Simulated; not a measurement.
# Mo, alloy series

Take Mo in the bcc (W type) structure (space group Im-3m, No. 229; a = 3.1608 Å) as the base.

The other end (x = 1) is W in the bcc (W type) structure (space group Im-3m, No. 229): 16.13 Å³/atom, gap zero.

W replaces a fraction x of Mo; each row is one arrangement (x, atoms in the cell, starting space group or random), fully relaxed.

Level of theory: PBE, PAW, cutoff 420 eV, scalar-relativistic without spin-orbit coupling, earlier PAW set.

Notes on the quantities. mixing energy: to 0.01 eV only: unlike meshes or grids.

```tsv
variant	volume per atom	mixing energy
base	15.79 Å³	–
x(W) = 0.25, 4 atoms, R-3m	15.88 Å³	0.00 eV/atom
x(W) = 0.25, 4 atoms, Cmmm	15.88 Å³	0.00 eV/atom
x(W) = 0.25, 4 atoms, Immm	15.88 Å³	0.00 eV/atom
x(W) = 0.333, 3 atoms, P-3m1	(withheld)	0.00 eV/atom
x(W) = 0.5, 4 atoms, Fd-3m	(withheld)	0.00 eV/atom
x(W) = 0.5, 2 atoms, Pm-3m	15.95 Å³	-0.01 eV/atom
x(W) = 0.75, 4 atoms, Cmmm	16.06 Å³	0.00 eV/atom
```

Question: Fill in the withheld entries from the trend.

Answer: 
- x(W) = 0.333, 3 atoms, P-3m1, volume per atom: 15.90 Å³
- x(W) = 0.5, 4 atoms, Fd-3m, volume per atom: 15.97 Å³

These are small ordered cells, not random alloys; other orderings at the same x differ. Whether these cells are dynamically stable was not tested. All final runs are without spin polarisation.
